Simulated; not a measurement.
The starting structures come from a database of crystals and need not be the phases stable at ambient conditions.

 Where the default PAW files enter, the runs use the earlier of the program's two default sets.

Inside the gap of an insulator the Bloch states are evanescent, with a wavenumber k + iκ along the transport direction.

Here is the system:

```yaml
crystal:
  lattice:
    - [5.19441, 0.00000, 0.00000]
    - [2.59721, 5.30210, 0.00000]
    - [2.59721, 1.27223, 4.31484]
  atoms:
    - { symbol: Cd, position: [0.63257, 0.10229, 0.63257] }
    - { symbol: Cd, position: [0.36743, 0.89771, 0.36743] }
    - { symbol: Ge, position: [0.84046, 0.47861, 0.84046] }
    - { symbol: Ge, position: [0.15954, 0.52139, 0.15954] }
    - { symbol: O, position: [0.81225, 0.71312, 0.03495] }
    - { symbol: O, position: [0.18775, 0.28688, 0.96505] }
    - { symbol: O, position: [0.43968, 0.71312, 0.81225] }
    - { symbol: O, position: [0.56032, 0.28688, 0.18775] }
    - { symbol: O, position: [0.03495, 0.71312, 0.43968] }
    - { symbol: O, position: [0.96505, 0.28688, 0.56032] }
```

Space group of this cell: R-3. The cell is taken as given; by r2SCAN its mean pressure is -8.2 GPa.

Transport runs along the normal of the first two printed cell vectors, the (101) plane of the conventional cell.

The gap is the functional's own. No spin-orbit coupling. Mid-gap values are interpolated on the energy grid.

State the band gap and the smallest decay constant κ at mid-gap according to r2SCAN.

Gap 1.96 eV on a 8×8×8 mesh; κ = 0.181 1/Å, at the zone centre.
